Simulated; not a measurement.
## SnSe in the rock salt structure (space group Fm-3m, No. 225; a model cell)

```xyz
2
Lattice="0.0000 3.0304 3.0304 3.0304 0.0000 3.0304 3.0304 3.0304 0.0000" Properties=species:S:1:pos:R:3 pbc="T T T"
Sn     3.0304     3.0304     3.0304
Se     0.0000     0.0000     0.0000
```

The values are results of PBE (plane waves to 420 eV, PAW, scalar-relativistic without spin-orbit coupling), not measurements. Γ-centred 9×9×9 mesh, Fermi–Dirac width 0.05 eV.

```yaml
volume_per_atom: 27.83 Å³
density: 5.90 g/cm³
band_gap: zero
total_energy: -5747.080 eV/atom (σ→0; compares only within this code and set-up)
```

No phonon test of stability was made. The base started in P3_121 and relaxed to Fm-3m at this level. The final runs are not spin-polarised. Gaps under 0.05 eV, about the width of the smearing, are given as zero. The zero or small gap of SnSe can change with the level of theory.

The program is a code for electronic structure.
